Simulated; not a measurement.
# (SiC)1/(AlN)5 wurtzite (10-10) superlattice on GaN (SiC held in this type, which need not be the stable form)

A (10-10) superlattice of 1 layers of SiC and 5 of AlN (both in the wurtzite type), in-plane lattice that of GaN; the cell holds Si2C2Al10N10 (SiC held in this type, which need not be the stable form).

Method: PBE (plane waves to 420 eV, PAW). No spin–orbit coupling; PBE gaps are too small against experiment. Its k-point mesh 7×5×2, Fermi–Dirac width 0.01 eV.

```
Quantity                                                                                         Result
----------------------------------------------------------------------  -------------------------------
period                                                                                          15.94 Å
in-plane lattice vector                                                                         3.218 Å
strain of bulk SiC held on this lattice, in plane and along the normal  +4.08 and +3.34 %, then -1.06 %
strain of bulk AlN held on this lattice, in plane and along the normal  +2.81 and +4.50 %, then -1.88 %
PBE gap of the superlattice over the mesh and listed points off it                              2.92 eV
```

```yaml
crystal:
  lattice:
    - [3.21813, 0.00000, 0.00000]
    - [0.00000, 5.24372, 0.00000]
    - [0.00000, 0.00000, 15.93793]
  atoms:
    - { symbol: Si, position: [0.00000, 0.98334, 0.99954] }
    - { symbol: C, position: [0.00000, 0.35102, 0.00654] }
    - { symbol: Si, position: [0.50000, 0.48334, 0.05537] }
    - { symbol: C, position: [0.50000, 0.85102, 0.04837] }
    - { symbol: Al, position: [0.50000, 0.99686, 0.16531] }
    - { symbol: N, position: [0.50000, 0.38065, 0.16571] }
    - { symbol: Al, position: [0.00000, 0.50647, 0.22044] }
    - { symbol: N, position: [0.00000, 0.87992, 0.22135] }
    - { symbol: Al, position: [0.00000, 0.00454, 0.33347] }
    - { symbol: N, position: [0.00000, 0.38087, 0.33326] }
    - { symbol: Al, position: [0.50000, 0.50525, 0.38760] }
    - { symbol: N, position: [0.50000, 0.88105, 0.38749] }
    - { symbol: Al, position: [0.50000, 0.00495, 0.50033] }
    - { symbol: N, position: [0.50000, 0.38109, 0.50061] }
    - { symbol: Al, position: [0.00000, 0.50495, 0.55458] }
    - { symbol: N, position: [0.00000, 0.88109, 0.55430] }
    - { symbol: Al, position: [0.00000, 0.00525, 0.66732] }
    - { symbol: N, position: [0.00000, 0.38105, 0.66742] }
    - { symbol: Al, position: [0.50000, 0.50454, 0.72144] }
    - { symbol: N, position: [0.50000, 0.88087, 0.72165] }
    - { symbol: Al, position: [0.50000, 0.00647, 0.83448] }
    - { symbol: N, position: [0.50000, 0.37992, 0.83356] }
    - { symbol: Al, position: [0.00000, 0.49686, 0.88960] }
    - { symbol: N, position: [0.00000, 0.88065, 0.88920] }
```
